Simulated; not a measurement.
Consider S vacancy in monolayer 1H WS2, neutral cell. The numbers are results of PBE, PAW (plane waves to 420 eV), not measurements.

48-site cell at the relaxed PBE lattice, the Γ point alone, smearing 0.01 eV, spin-restricted, no finite-size correction. Energies are static. Spin-orbit coupling is left out. The charge state is imposed; whether it is stable for some Fermi level was not computed. Forms of the defect that were not tried may lie lower.

Barriers: single points on a 2×2×1 k-point mesh through Γ at the bands' geometries (they differ from the bands' own by up to 0.08 eV, and are uncertain by about as much).

The step: one S atom jumps into the vacancy from a nearby S site. Atoms about the jump, Cartesian Å from the middle of the jump, before and after:

| atom | x0 | y0 | z0 | x1 | y1 | z1 |
|---|---|---|---|---|---|---|
| S1 | 1.51 | 0.00 | 0.00 | -1.51 | 0.00 | 0.00 |
| W2 | -0.07 | 0.89 | -1.61 | 0.07 | 0.89 | -1.61 |
| S3 | -0.04 | -2.68 | 0.00 | 0.04 | -2.68 | 0.00 |
| W4 | 1.56 | -1.82 | -1.57 | 1.60 | -1.77 | -1.61 |
| W5 | -1.60 | -1.77 | -1.61 | -1.56 | -1.82 | -1.57 |
| S6 | -0.05 | 2.69 | 0.00 | 0.05 | 2.69 | 0.00 |

Task: Where do these atoms stand at the saddle point, and how high is it?

Result: 
| atom | x | y | z |
|---|---|---|---|
| S1 | 0.02 | -0.29 | 0.28 |
| W2 | 0.01 | 0.92 | -1.64 |
| S3 | -0.01 | -2.91 | 0.01 |
| W4 | 1.49 | -1.77 | -1.52 |
| W5 | -1.51 | -1.78 | -1.52 |
| S6 | 0.00 | 2.75 | -0.05 |
It lies 2.79 eV above the start and 2.79 eV above the end. The saddle point's order was not checked, and it lies on a symmetry element of the cell, where a band can be held.
